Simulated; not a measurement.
```
CELL_PARAMETERS angstrom
      4.15038     0.00000     0.00000
      0.00000     4.15038     0.00000
      0.00000     0.00000    12.35656
ATOMIC_POSITIONS crystal
  Sr 0.00000 0.00000 0.99804
  O  0.50000 0.50000 0.99960
  Hf 0.50000 0.50000 0.16744
  O  0.50000 0.00000 0.16796
  O  0.00000 0.50000 0.16796
  Sr 0.00000 0.00000 0.33471
  O  0.50000 0.50000 0.33471
  Hf 0.50000 0.50000 0.50198
  O  0.50000 0.00000 0.50146
  O  0.00000 0.50000 0.50146
  Sr 0.00000 0.00000 0.67138
  O  0.50000 0.50000 0.66981
  Sn 0.50000 0.50000 0.83471
  O  0.50000 0.00000 0.83471
  O  0.00000 0.50000 0.83471
```

Level of theory: PBE (plane waves to 420 eV, PAW). No spin–orbit coupling. Its k-point mesh 6×6×2, Fermi–Dirac width 0.01 eV.

**Question.** This cell holds two materials in layers. Name them, and give its gap.

**Answer.** A (001) superlattice of 2 unit cells of SrHfO3 and 1 of SrSnO3 (both in the cubic perovskite type), in-plane lattice that of SrHfO3; the cell holds Sr3O9Hf2Sn1 (SrHfO3 and SrSnO3 held in this type, which need not be the stable form; untilted and non-polar, as the cell's symmetry holds it, where a distortion can lie lower).
- strain of bulk SrSnO3 held on this lattice, in plane and along the normal = +1.06 %, then -0.56 %
- PBE gap of the superlattice over the mesh and listed points off it = 2.77 eV
